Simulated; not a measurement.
Results of r²SCAN+rVV10 (plane waves, PAW) for MgGeN2 (Pna2₁, No. 33, 16 atoms in the cell; start mp-7798).

Numerical settings: plane-wave cutoff 560 eV, 6×6×8 k mesh (along the axes of the cell as run), Fermi–Dirac smearing 0.01 eV, scalar-relativistic PAW data made under PBE.

Cell (relaxed at this level):

Space group Pna2₁ (No. 33); a = 5.487 Å, b = 6.598 Å, c = 5.161 Å, α = β = γ = 90.00°

```tsv
atom	site	symmetry	x	y	z
Mg	4a	1	0.4153	0.1233	0.4997
Ge	4a	1	0.0737	0.1258	0.0075
N	4a	1	0.1003	0.6438	0.4056
N	4a	1	0.0599	0.1067	0.3673
```

Estimate the band gap that the calculation returns.


* **band gap**: 3.34 eV (on the SCF k mesh)

Note: the relaxation could not lower the start's symmetry, so the cell can be a saddle point above a distorted one.

Spin–orbit coupling is not included.

Static lattice: no zero-point or thermal effects.

The result took around 18 core-minutes (rough).

A start named mp-… is a Materials Project structure, which need not be a measured phase.

The program is an electronic-structure code.
